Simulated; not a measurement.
Data:

```yaml
crystal:
  lattice:
    - [0.00000, 1.79415, 1.77244]
    - [1.79415, 0.00000, 1.77244]
    - [1.79415, 1.79415, 0.00000]
  atoms:
    - { symbol: C, position: [0.00000, 0.00000, 0.00000] }
    - { symbol: C, position: [0.25000, 0.25000, 0.25000] }
```

Method: PBE, rigid bands (plane waves, PAW, scalar-relativistic). Condition of this run: biaxial stress in (001) of -11 GPa (compression positive) (the target of the relaxation). Cell: cell and atoms relaxed with PBEsol, then loaded as said.

Q: What conductivity effective mass do dilute holes have at 300 K?

A: 0.38 (x), 0.38 (y), 0.69 (z) mₑ.

Q: Predict the electron conductivity mass (n e² τ/σ) at 300 K, by direction if it differs.

A: 0.30 (x), 0.30 (y), 1.61 (z) mₑ.

Q: And the band gap?

A: 3.81 eV at this level; semilocal functionals usually fall short of the measured gap.

Rigid bands, one relaxation time for all states, no polarons. Spin-orbit coupling is left out. Geometry: cell and atoms relaxed with PBEsol.
